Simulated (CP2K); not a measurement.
Input and output of a relaxation of the atoms for CaC2 (I4/mmm, lowered to I4mm at the start by the moved atom; 3 atoms in the cell) (CP2K).

Level of theory: LDA (Pade form), GPW, DZVP-MOLOPT-SR-GTH basis, GTH-PADE potentials (GTH_POTENTIALS) in CP2K.

The change in words: one atom moved by 0.15 angstrom; EXTRAPOLATION: default → USE_GUESS; MAX_FORCE: default → 1e-4; RMS_FORCE: default → 6e-5. Reference geometry:
```
CaC2
1.0
    4.23254     0.00000     0.00000
    0.66113     4.18058     0.00000
   -2.44683    -2.09029     2.74919
Ca C
1 2
Direct
  0.00000   0.00000   0.00000
  0.59789   0.59789   0.00000
  0.40211   0.40211   0.00000
```

Reference input (self-consistent single point, DFT LDA (Pade form), GPW, DZVP-MOLOPT-SR-GTH basis, GTH-PADE potentials (GTH_POTENTIALS)): CUTOFF = 500 Ry; REL_CUTOFF = 50 Ry; SMEAR/METHOD = FERMI_DIRAC; ELECTRONIC_TEMPERATURE = 580.23 K; KPOINTS/SCHEME = MACDONALD 4 4 4 0.125 0.125 0.125; XC_FUNCTIONAL = PADE; Ca/BASIS_SET = DZVP-MOLOPT-SR-GTH; Ca/POTENTIAL = GTH-PADE-q10; C/BASIS_SET = DZVP-MOLOPT-SR-GTH; C/POTENTIAL = GTH-PADE-q4; METHOD = GPW; EPS_DEFAULT = 1e-11. This run's input differs from it in these lines:

```diff
@@ -2,3 +2,3 @@
   PROJECT bulk
-  RUN_TYPE ENERGY_FORCE
+  RUN_TYPE GEO_OPT
   PRINT_LEVEL MEDIUM
@@ -14,2 +14,3 @@
       EPS_DEFAULT 1E-11
+      EXTRAPOLATION USE_GUESS
     &END QS
@@ -69,3 +70,3 @@
     &COORD
-      Ca       0.00000000     0.00000000     0.00000000
+      Ca       0.11405176     0.09743262     0.00000000
       C        2.92587337     2.49952757     0.00000000
@@ -89,2 +90,18 @@
 &END FORCE_EVAL
+&MOTION
+  &GEO_OPT
+    OPTIMIZER BFGS
+    MAX_ITER 60
+    MAX_FORCE 1E-4
+    RMS_FORCE 6E-5
+  &END GEO_OPT
+  &PRINT
+    &CELL ON
+    &END CELL
+    &RESTART OFF
+    &END RESTART
+    &RESTART_HISTORY OFF
+    &END RESTART_HISTORY
+  &END PRINT
+&END MOTION
```

Output, abridged:

```
 SCF WAVEFUNCTION OPTIMIZATION

  Step     Update method      Time    Convergence         Total energy    Change
     1 NoMix/Diag. 0.40E+00      -     2.02910274       -48.0281524347 -4.80E+01
     2 Broy./Diag. 0.40E+00      -     0.02992651       -47.6262623576  4.02E-01
     3 Broy./Diag. 0.40E+00      -     0.02644456       -47.9644070795 -3.38E-01
     4 Broy./Diag. 0.40E+00      -     0.00622544       -48.1243632390 -1.60E-01
     5 Broy./Diag. 0.40E+00      -     0.00111679       -48.1219253918  2.44E-03
     6 Broy./Diag. 0.40E+00      -     0.00047886       -48.1248427251 -2.92E-03
   [... 3 lines left out ...]
    10 Broy./Diag. 0.40E+00      -     0.00000513       -48.1273121898 -4.15E-05
    11 Broy./Diag. 0.40E+00      -     0.00000082       -48.1273010423  1.11E-05
    12 Broy./Diag. 0.40E+00      -     0.00000046       -48.1272953224  5.72E-06
    13 Broy./Diag. 0.40E+00      -     0.00000010       -48.1272938240  1.50E-06
  *** SCF run converged in    13 steps ***

  Overlap energy of the core charge distribution:               0.00000931691008
  Self energy of the core charge distribution:                -98.20999488545019
  Core Hamiltonian energy:                                     24.74416066258391
  Hartree energy:                                              33.74160934441147
  Exchange-correlation energy:                                 -8.40307824960160
  Electronic entropic energy:                                  -0.00000001286641
  Fermi energy:                                                 0.14670973009788

  Total energy:                                               -48.12729382401267
  Total energy (extrapolated to T->0):                        -48.12729381757946

                     Mulliken Population Analysis

   [... lines left out ...]
  Fermi energy:                                                 0.14685233826865
  Total energy:                                               -48.12880946673865
  Fermi energy:                                                 0.14686751133738
  Total energy:                                               -48.12900123378380
 ***                    GEOMETRY OPTIMIZATION COMPLETED                      ***
  Fermi energy:                                                 0.14686751133738
  Total energy:                                               -48.12900123378380
   [... lines left out ...]
       1     Ca       1          9.724147                              0.275853
       2     C        2          4.137929                             -0.137929
       3     C        2          4.137925                             -0.137925
 # Total charge                             18.000000                 -0.000000

 ENERGY| Total FORCE_EVAL ( QS ) energy [hartree]            -48.129001233783804
```

The run converged. 

Summary of the result:
- Free energy E − TS: -1309.6568 eV
- Top of the valence band (on the code's own zero): 3.44 eV
- Gap on the k-point mesh: 1.15 eV
- Pressure: -5.66 GPa
- Relaxation steps: 6

The starting cell comes from a database of computed structures (which also holds hypothetical and non-ambient phases and stackings), without a prior relaxation at this level. Its lattice was rescaled by up to half a per cent. For this run, on top of that: one atom moved by 0.15 angstrom. Values carry the incompleteness of an atom-centred basis.

Cost on one core of a shared machine: roughly 3 min.
